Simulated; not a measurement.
Response to strain in Sn

Base system: Sn in the diamond structure (space group Fd-3m, No. 227; a = 6.656 Å; relaxed with 0.1 eV smearing). Axes: x, y, z lie along the cube axes.

Strains are applied to the cell and any free atomic positions relax; under biaxial strain the out-of-plane vector relaxes too.

Level of theory: PBE (PAW, without spin-orbit coupling), earlier PAW set.

Notes on the quantities. energy relative to the base: free energy F; in-plane stress: mean in-plane stress (compression positive).

```csv
case,space group,energy relative to the base,in-plane stress
base,Fd-3m (No. 227),0 meV/atom,–
"biaxial strain −1.84 %, plane normal [001], relaxed out of plane",I4_1/amd (No. 141),+4.6 meV/atom,+1.1 GPa
"biaxial strain −0.73 %, plane normal [001], relaxed out of plane",I4_1/amd (No. 141),+0.7 meV/atom,+0.4 GPa
"biaxial strain −4.41 %, plane normal [110], relaxed out of plane",Imma (No. 74),+34 meV/atom,+3.4 GPa
"biaxial strain −2.05 %, plane normal [110], relaxed out of plane",Imma (No. 74),+7.3 meV/atom,+1.6 GPa
"biaxial strain +0.20 %, plane normal [110], relaxed out of plane",Imma (No. 74),+0.1 meV/atom,-0.1 GPa
"biaxial strain +1.04 %, plane normal [110], relaxed out of plane",Imma (No. 74),___,___
"biaxial strain +4.93 %, plane normal [110], relaxed out of plane",Imma (No. 74),+37 meV/atom,-3.0 GPa
isotropic strain +1.21 %,Fd-3m (No. 227),+5.1 meV/atom,–
uniaxial strain ε_zz = −4.59 %,I4_1/amd (No. 141),+14 meV/atom,–
```

Problem. Some entries are withheld; estimate them.

Solution. 
- biaxial strain +1.04 %, plane normal [110], relaxed out of plane, energy relative to the base: +1.8 meV/atom
- biaxial strain +1.04 %, plane normal [110], relaxed out of plane, in-plane stress: -0.7 GPa

A biaxial case was relaxed in a doubled cell and then solved in the primitive one. Whether these cells are dynamically stable was not tested.
